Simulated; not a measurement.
A thermal frame of free sheet of monolayer 1H WSe2, cell W20Se40, with vacuum along z, from MD with PBE, large-core Se at 300 K. Computed with PBE, large-core Se (plane waves, PAW).

```yaml
plane_wave_cutoff: 420 eV
k-points: Γ only
Fermi-Dirac width: 0.050 eV
spin: not polarised; no spin-orbit coupling
```

A check of the k-sampling: on the last frame of the same run a denser mesh moved the PBE, large-core Se forces by 0.020 eV/Å rms and the free energy by 5 meV/atom.

```
CELL_PARAMETERS angstrom
     16.60110     0.00000     0.00000
     -6.64044    11.50160     0.00000
      0.00000     0.00000    16.35650
ATOMIC_POSITIONS crystal
  Se 0.12370 0.08047 0.60397
  Se 0.12818 0.09145 0.39161
  W  0.06350 0.16900 0.49775
  Se 0.13385 0.33681 0.59871
  Se 0.12566 0.33082 0.39583
  W  0.06137 0.41883 0.49787
  Se 0.13626 0.58636 0.60313
  Se 0.12128 0.57377 0.39535
  W  0.06374 0.65962 0.49753
  Se 0.12755 0.83880 0.59458
  Se 0.11973 0.82499 0.39393
  W  0.06428 0.92087 0.49112
  Se 0.33056 0.08263 0.59500
  Se 0.32463 0.08517 0.38786
  W  0.26181 0.16510 0.49694
  Se 0.32593 0.32935 0.59853
  Se 0.32579 0.33406 0.39331
  W  0.26275 0.41591 0.49641
  Se 0.33603 0.58762 0.58924
  Se 0.32398 0.57984 0.39651
  W  0.26140 0.66931 0.49353
  Se 0.32810 0.83666 0.59464
  Se 0.32372 0.83425 0.39617
  W  0.26151 0.92489 0.49068
  Se 0.52562 0.08717 0.58955
  Se 0.52891 0.08752 0.38567
  W  0.45938 0.17098 0.48890
  Se 0.53121 0.33450 0.59697
  Se 0.52494 0.32680 0.38637
  W  0.46442 0.41160 0.49146
  Se 0.52946 0.58448 0.59477
  Se 0.52316 0.57946 0.39030
  W  0.46245 0.66411 0.49143
  Se 0.52297 0.84082 0.59472
  Se 0.52685 0.82799 0.38545
  W  0.46090 0.91490 0.48870
  Se 0.72788 0.08224 0.58991
  Se 0.73267 0.08576 0.39172
  W  0.65830 0.16897 0.48919
  Se 0.72513 0.33305 0.60000
  Se 0.72198 0.33089 0.38562
  W  0.65534 0.41268 0.49824
  Se 0.72820 0.58765 0.59923
  Se 0.72340 0.58387 0.38792
  W  0.65968 0.66546 0.49017
  Se 0.72570 0.82859 0.59025
  Se 0.72498 0.83325 0.38498
  W  0.65361 0.91070 0.49164
  Se 0.92711 0.07923 0.59631
  Se 0.93127 0.08004 0.39268
  W  0.86519 0.16741 0.49436
  Se 0.92019 0.33539 0.59889
  Se 0.93016 0.33792 0.39686
  W  0.85382 0.41157 0.49323
  Se 0.92357 0.58191 0.59234
  Se 0.92291 0.57481 0.39750
  W  0.85860 0.67147 0.49100
  Se 0.92313 0.83119 0.59415
  Se 0.93588 0.83834 0.38402
  W  0.85916 0.91309 0.48518
```

Q: Give the forces on atoms 15, 17, 18, 25, 28, 33, 35, 52, 54, 58 (eV/Å), the Kohn-Sham gap at the supercell's Γ point.

A: 
```tsv
atom	Fx Fy Fz
W15	-0.856 0.034 -0.471
Se17	0.510 -0.395 -0.098
W18	-0.285 -0.355 -0.277
Se25	0.254 -0.473 0.173
Se28	-1.079 -0.739 0.676
W33	0.052 1.549 -0.077
Se35	-0.527 0.125 0.140
Se52	0.969 -0.317 -0.155
W54	-0.276 -0.257 0.634
Se58	0.424 0.639 -0.513
```
- Kohn-Sham gap at the supercell's Γ point = 1.63 eV
